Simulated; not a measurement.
A computed series for InPd: response to strain

Start from InPd in the CsCl type structure (space group Pm-3m, No. 221; relaxed with 0.1 eV smearing).

```xyz
2
Lattice="3.3063 0.0000 0.0000 0.0000 3.3063 0.0000 0.0000 0.0000 3.3063" Properties=species:S:1:pos:R:3 pbc="T T T"
In     1.6531     1.6531     1.6531
Pd     0.0000     0.0000     0.0000
```

Cartesian axes are those of the cell as printed.

Strains are applied to the cell and any free atomic positions relax; under biaxial strain the out-of-plane vector relaxes too.

Computed with PBE (PAW; 420 eV plane waves; no spin-orbit coupling).

Notes on the quantities. energy relative to the base: free energy F.

| case | out-of-plane strain | energy relative to the base | shortest interatomic distance |
|---|---|---|---|
| base | – | 0 meV/atom | 2.863 Å |
| biaxial strain −3.00 %, plane normal [001], relaxed out of plane | +5.14 % | +6.7 meV/atom | 2.857 Å |
| biaxial strain −2.50 %, plane normal [001], relaxed out of plane | +4.22 % | +4.7 meV/atom | 2.857 Å |
| biaxial strain −2.00 %, plane normal [001], relaxed out of plane | +3.33 % | +3.0 meV/atom | 2.858 Å |
| biaxial strain −1.50 %, plane normal [001], relaxed out of plane | +2.48 % | +1.6 meV/atom | 2.859 Å |
| biaxial strain −1.00 %, plane normal [001], relaxed out of plane | +1.65 % | +0.7 meV/atom | 2.860 Å |
| biaxial strain +0.50 %, plane normal [001], relaxed out of plane | -0.79 % | +0.2 meV/atom | 2.865 Å |
| biaxial strain +1.50 %, plane normal [001], relaxed out of plane | -2.25 % | +1.7 meV/atom | 2.871 Å |
| biaxial strain +2.50 %, plane normal [001], relaxed out of plane | -3.57 % | +5.2 meV/atom | 2.878 Å |
| biaxial strain +3.00 %, plane normal [001], relaxed out of plane | [?] | [?] | [?] |

Q: What belongs in the blanks?

A: 
- biaxial strain +3.00 %, plane normal [001], relaxed out of plane, out-of-plane strain: -4.19 %
- biaxial strain +3.00 %, plane normal [001], relaxed out of plane, energy relative to the base: +7.6 meV/atom
- biaxial strain +3.00 %, plane normal [001], relaxed out of plane, shortest interatomic distance: 2.882 Å

No phonon test of stability was made. All final runs are without spin polarisation.
